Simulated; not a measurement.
The reference is Pt in the fcc (Cu type) structure (space group Fm-3m, No. 225; relaxed with 0.1 eV smearing).

```
CELL_PARAMETERS angstrom
      0.00000     1.98594     1.98594
      1.98594     0.00000     1.98594
      1.98594     1.98594     0.00000
ATOMIC_POSITIONS crystal
  Pt 0.00000 0.00000 0.00000
```

Cartesian axes are those of the cell as printed.

The values are results of PBE (PAW; 420 eV plane waves; no spin-orbit coupling), earlier PAW set, not measurements.

Strains are applied to the cell and any free atomic positions relax; under biaxial strain the out-of-plane vector relaxes too; under stress the whole cell relaxes.

One change was made to it. Results:

The energy increases by 45 meV/atom; the shortest interatomic distance drops by 0.113 Å to 2.696 Å.

Name the change that was made.
A. tensor shear ε_xz = −3.25 %
B. uniaxial stress, 3 GPa tension along x
C. biaxial strain −4.02 %, plane normal [001], relaxed out of plane
D. biaxial strain −2.48 %, plane normal [111], relaxed out of plane

C, biaxial strain −4.02 %, plane normal [001], relaxed out of plane. For comparison, the energy relative to the base in the other runs: uniaxial stress, 3 GPa tension along x gives +3.2 meV/atom; tensor shear ε_xz = −3.25 % gives +16 meV/atom; biaxial strain −2.48 %, plane normal [111], relaxed out of plane gives +21 meV/atom.

Stability under load was not tested beyond the relaxation. The final runs are not spin-polarised.
